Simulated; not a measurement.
# Cu3SbS4, response to strain

Consider Cu₃SbS₄ (space group I-42m, No. 121).

```
CELL_PARAMETERS angstrom
     -2.66991     2.66991     5.31753
      2.66991    -2.66991     5.31753
      2.66991     2.66991    -5.31753
ATOMIC_POSITIONS crystal
  S  0.59913 0.59913 0.46589
  S  0.40087 0.86676 0.00000
  S  0.13324 0.13324 0.53411
  S  0.86676 0.40087 0.00000
  Sb 0.00000 0.00000 0.00000
  Cu 0.25000 0.75000 0.50000
  Cu 0.75000 0.25000 0.50000
  Cu 0.50000 0.50000 0.00000
```

Cartesian axes are those of the cell as printed.

Strains are applied to the cell and any free atomic positions relax.

Calculations: PBEsol, scalar-relativistic without spin-orbit coupling.

Notes on the quantities. energy relative to the base: free energy F; pressure: mean of the normal stresses, compression positive.

| variant | energy relative to the base | shortest interatomic distance | pressure |
|---|---|---|---|
| base | 0 meV/atom | 2.260 Å | 0.0 GPa |
| uniaxial strain ε_zz = +0.75 % | +0.3 meV/atom | 2.266 Å | -0.6 GPa |
| uniaxial strain ε_zz = +1.50 % | +1.4 meV/atom | 2.272 Å | -1.2 GPa |
| uniaxial strain ε_zz = +2.25 % | +3.0 meV/atom | 2.278 Å | -1.7 GPa |
| uniaxial strain ε_zz = +3.00 % | +5.3 meV/atom | 2.283 Å | -2.3 GPa |

Without a gap, meshes like the base's 12×12×12 leave anisotropic stresses uncertain by several tenths of a GPa, and small strain energies with them. Stability against distortions was not tested. All final runs are without spin polarisation.
